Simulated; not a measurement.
We consider antifluorite Rb₂S, described by PBE (plane waves, PAW).

The input as run:

Input:
```yaml
crystal:
  lattice:
    - [0.0, 3.8905800773, 3.8905800773]
    - [3.8905800773, 0.0, 3.8905800773]
    - [3.8905800773, 3.8905800773, 0.0]
  atoms:
    - { symbol: Rb, position: [0.25, 0.25, 0.25] }
    - { symbol: Rb, position: [0.75, 0.75, 0.75] }
    - { symbol: S, position: [0.0, 0.0, 0.0] }
basis:
  ecutwfc: 520
  ecutrho_ratio: 4
  xc_grid: 2
kpoints:
  mp_grid: { grid: [8, 8, 8] }
hamiltonian:
  xc: pbe
  dispersion: none
  pseudopotentials: { kind: paw }
scf:
  occupations: { method: fermi_dirac, width: 0.01 }
  convergence: { dr2_threshold: 0.0000000003 }
output:
  forces: true
  stress: true
  eigenvalues: true
```

Output (set-up and result lines):

```
Crystal: 3 atoms, lattice volume = 117.780 Å³
Basis set: ecut = 520 eV, 3143 PW (Γ), exchange–correlation on 90×90×90 points (8 copies of the dense FFT grid, shifted against one another)
Bands: 16, of which v1, the nominal top of the filled ones, is band 12 counted from 1 (11 counted from 0)
Symmetry: 48 space group operations
Space group: Fm-3m (ITA 225), of the structure as read, at distance tolerance 4.9e-5 Å
k-points: 29 of 512
Functional: x = pbe(κ = 0.804, μ = 0.2195149727645171), c = pbe(β = 0.06672455060314922)
SCF iter   1: F=—  HF=-7439.805985 eV  |F-HF|=—  |Δ(HF+E_count)|=         —  Δρ=2.26e-4  dr2=6.88e-5
SCF iter   2: F=—  HF=-7439.806684 eV  |F-HF|=—  |Δ(HF+E_count)|=   6.99e-4  Δρ=1.25e-4  dr2=1.01e-5
  ...
SCF iter   6: F=—  HF=-7439.806874 eV  |F-HF|=—  |Δ(HF+E_count)|=   1.27e-7  Δρ=1.33e-6  dr2=1.51e-9
SCF iter   7: F=-7439.806874 eV  HF=-7439.806874 eV  |F-HF|=1.12e-10  |Δ(HF+E_count)|=   5.75e-9  Δρ=2.43e-7  dr2=2.93e-11
SCF 1 converged in 7 iterations: F = -7439.806874 eV  dr2 = 2.93e-11
SCF converged after 7 iterations
Free energy (F): -7439.806874 eV
Internal energy: -7439.806874 eV  (E = F + TS)
E sigma→0 (E₀):  -7439.806874 eV
Fermi energy:    4.189791 eV
--- Forces (eV/Å), atoms counted from 1 ---
  atom   1  Rb    -0.00000000     0.00000000     0.00000000
  atom   2  Rb    -0.00000000     0.00000000    -0.00000000
  atom   3  S     -0.00000000    -0.00000000     0.00000000
--- Stress (GPa, compression-positive) ---
        0.326239      -0.000000       0.000000
       -0.000000       0.326239       0.000000
        0.000000      -0.000000       0.326239
  P = ⅓ Tr σ = 0.3262 GPa (3.262 kbar)
```

The cell is one volume of an energy–volume scan, off the minimum.

Note: the volume lies 5 % above that of the published cell.
